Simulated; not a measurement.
A calculation on rock-salt LaN returned lattice constant a 5.341 Å, bulk modulus 122 GPa.

Question: Which level of theory produced these numbers?
A) rVV10
B) r²SCAN+SOC
C) PBEsol+SOC
D) HSE06

Answer: A, rVV10

The others give: r²SCAN+SOC 5.305 Å, 130 GPa; HSE06 5.287 Å, 135 GPa; PBEsol+SOC 5.251 Å, 129 GPa.

Unless a cell is named, each level is at its own relaxed cell (HSE06 18.48, PBEsol+SOC 18.10, r²SCAN+SOC 18.66, rVV10 19.04 Å³/atom).

The program's density-functional and Hartree–Fock values are scalar-relativistic unless marked +SOC, with PAW data made under PBE.
